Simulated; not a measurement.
BN under a change: biaxial strain −1.11 %, plane normal [001], relaxed out of plane

Start from BN in the h-BN type structure (space group P6_3/mmc, No. 194; a = 2.506 Å, c = 6.616 Å; layered, stacked along the Cartesian z axis). Axes: x lies along a and z along c of the hexagonal cell.

Now apply this change: biaxial strain −1.11 %, plane normal [001], relaxed out of plane (Cartesian); in-plane vectors clamped, the third vector and the atoms free.

Method: PBE-D3(BJ), PAW, cutoff 420 eV, scalar-relativistic without spin-orbit coupling, earlier PAW set. Settings: 15×15×5 k-points, 0.05 eV Fermi–Dirac smearing.

The volume per atom shrinks by 0.21 Å³, from 8.99 Å³ to 8.78 Å³ and the space group stays P6_3/mmc (No. 194). The shortest interatomic distance falls by 0.016 Å (1.447 Å → 1.431 Å) and the pressure (mean of the normal stresses, compression positive) rises by 8.46 GPa (-0.01 GPa → 8.45 GPa). The band gap increases by 0.04 eV, from 4.24 eV to 4.28 eV and the gap stays indirect, from a valence-band maximum near K to M. The smallest direct gap rises by 0.08 eV to 4.72 eV and the width of the top valence band grows by 0.285 eV, from 3.22 eV to 3.50 eV. The out-of-plane strain is -0.17 % and the ratio −ε⊥/ε∥ comes out as -0.16. The mean in-plane stress (compression positive) is +12.7 GPa.

Cost of the whole job for the changed cell (relaxation, final SCF and bands): very roughly 24 core-seconds.

Whether these cells are dynamically stable was not tested.
